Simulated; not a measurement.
Consider Sb2Te3 in the Bi2Te3 type structure (space group R-3m, No. 166; a = 4.2859 Å, c = 30.9304 Å (hexagonal axes)).

Structures relaxed with r2SCAN+rVV10, no spin-orbit coupling.

Base:

Simulated powder pattern, Cu Kα1, λ = 1.54056 Å (kinematic, ideal powder, no thermal factors, no anomalous dispersion; the 8 strongest lines at most, above 2 %, up to 2θ = 90°):

```tsv
2θ (°)	I/Imax (%)	hkl
28.01	100	(015)
37.83	34	(1 0 10)
42.13	36	(110)
51.36	18	(205)
57.90	9.7	(0 2 10)
62.45	9.7	(1 1 15)
68.53	15	(125)
74.16	9.3	(2 1 10)
```

Now apply this change: Bi replaces 50.0 % of the Sb, ordered in a cell of 10 atoms (starting symmetry P2_1/m) and fully relaxed.

Starting cell:

```xyz
10
Lattice="-2.1666 3.7526 0.0000 -6.4997 -3.7526 0.0000 2.1666 1.2509 10.4237" Properties=species:S:1:pos:R:3 pbc="T T T"
Sb    -2.1666    -1.2509     1.9988
Bi    -6.4997    -1.2509     1.9988
Bi    -2.1666    -1.2509     8.4249
Sb     0.0000     2.5017     8.4249
Te     0.0000     0.0000     0.0000
Te    -4.3332     0.0000     0.0000
Te    -2.1666     3.7526     6.7091
Te    -4.3332     0.0000     6.7091
Te    -6.4997     1.2509     3.7146
Te    -2.1666     1.2509     3.7146
```

**Question.** Predict the new powder pattern.

**Answer.** 
Simulated powder pattern, Cu Kα1, λ = 1.54056 Å (kinematic, ideal powder, no thermal factors, no anomalous dispersion; the 8 strongest lines at most, above 2 %, up to 2θ = 90°):

| 2θ (°) | d (Å) | I/Imax (%) | hkl |
|---|---|---|---|
| 8.49 | 10.411 | 11 | (001) |
| 27.65 | 3.224 | 50 | (201) |
| 27.68 | 3.220 | 100 | (1 1 -2) |
| 37.39 | 2.403 | 35 | (113) |
| 37.43 | 2.401 | 18 | (2 0 -4) |
| 41.57 | 2.171 | 54 | (020) |
| 50.66 | 1.800 | 19 | (221) |
| 67.56 | 1.385 | 16 | (1 3 -2) |

The indices refer to each structure's own conventional cell; one index is shown for lines that coincide. The space group is now P2_1/m (No. 11).

Each cell is one ordered arrangement of few atoms, which overstates ordering effects compared with a random alloy. Whether these cells are dynamically stable was not tested.
